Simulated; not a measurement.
The reference is Be in the hcp (Mg type) structure (space group P6_3/mmc, No. 194; a = 2.2647 Å, c = 3.5612 Å).

(Cell as relaxed with PBE.)

Levels (PAW): PBE (420 eV, no SOC); PBEsol (420 eV, spin-orbit coupling left out).

Each level relaxes its own structure.

| base | PBE | PBEsol |
|---|---|---|
| volume per atom | 7.91 Å³ | 7.84 Å³ |
| lattice parameter a | 2.265 Å | 2.257 Å |
| band gap | zero | zero |

One thing is altered: full substitution Be → Lu; the structure is relaxed again.

| quantity | PBE | PBEsol |
|---|---|---|
| lattice parameter a | 3.507 Å | 3.445 Å |
| c/a ratio | 1.557 | 1.553 |
| band gap | zero | zero |

PBE's lattice parameter a lies 0.062 Å above PBEsol's (1.8 %); PBE's c/a ratio lies 0.0048 above PBEsol's; the two agree on the band gap. Neither level is exact; PBEsol is the comparison here, not a measurement.

No phonon test of stability was made.
